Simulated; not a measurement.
# CsPbBr3: alloy series

Base system: CsPbBr₃ in the cubic perovskite structure (space group Pm-3m, No. 221; a = 6.003 Å).

The other end (x = 1) is CsBiBr3 in the cubic perovskite structure (space group Pm-3m, No. 221; a hypothetical phase, not in the database extracts checked): 42.42 Å³/atom, gap zero; this end may not be an ambient phase.

Bi replaces a fraction x of Pb; each row is one arrangement (x, atoms in the cell, starting space group or random), fully relaxed.

Level of theory: PBE/PAW, no spin-orbit coupling.

Notes on the quantities. mixing energy: to 0.01 eV only: unlike meshes or grids; against an end that may be hypothetical; deviation of the volume from the linear: Vegard-type) interpolation.

```tsv
change	mixing energy	deviation of the volume from the linear
x(Bi) = 0.5, 10 atoms, P4/mmm (arrangement A)	+0.02 eV/atom	0.0 %
x(Bi) = 0.5, 10 atoms, P4/mmm (arrangement B)	+0.01 eV/atom	-0.1 %
x(Bi) = 0.5, 10 atoms, Fm-3m	+0.03 eV/atom	-0.2 %
```

Each cell is one ordered arrangement of few atoms, which overstates ordering effects compared with a random alloy. With Pb present, leaving out spin-orbit coupling can change the band edges. No phonon test of stability was made. All final runs are without spin polarisation. An odd electron count without spin: Cs2BiPbBr6 and CsBiBr3. Many cubic perovskites are stable only at high temperature; tilts and polar distortions were not tested. This is not the structure that CsPbBr3 has at room temperature and ambient pressure.
